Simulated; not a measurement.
## PBE against PBEsol: TaSi2, W on a Ta site

The parent structure is an 18-atom supercell of TaSi$_{2}$ (space group P6_222, No. 180; a = 4.8039 Å, c = 6.6042 Å) at its relaxed geometry.

(Cell as relaxed with PBE.)

Levels (PAW, earlier PAW set): PBE (420 eV, no spin-orbit coupling); PBEsol (420 eV, no SOC).

Each level relaxes its own parent cell (PBEsol: a = 4.7597 Å, c = 6.5615 Å), and its substituted cell is held at that size.

Modification: one Ta atom is replaced by W, atoms relaxed at fixed cell, starting from a slightly rattled geometry.

| quantity | PBE | PBEsol |
|---|---|---|
| pressure | -2.2 GPa | [?] |
| largest displacement of a host atom from its site in the perfect cell | 0.03 Å | [?] |

**Question.** What does PBEsol give?

**Answer.** 
- pressure, PBEsol: -2.3 GPa
- largest displacement of a host atom from its site in the perfect cell, PBEsol: 0.02 Å

The two nearly agree; a step of 0.01 Å in the displacement is no more than rounding can give. Neither level is exact; PBEsol is the comparison here, not a measurement.

The cell is small, so the values are those of an ordered compound at a high defect concentration; dilute-limit values will differ. All final runs are without spin polarisation. The substituted cell, Ta5WSi12, has an odd electron count; the 18-atom TaSi2 parent has an even one.
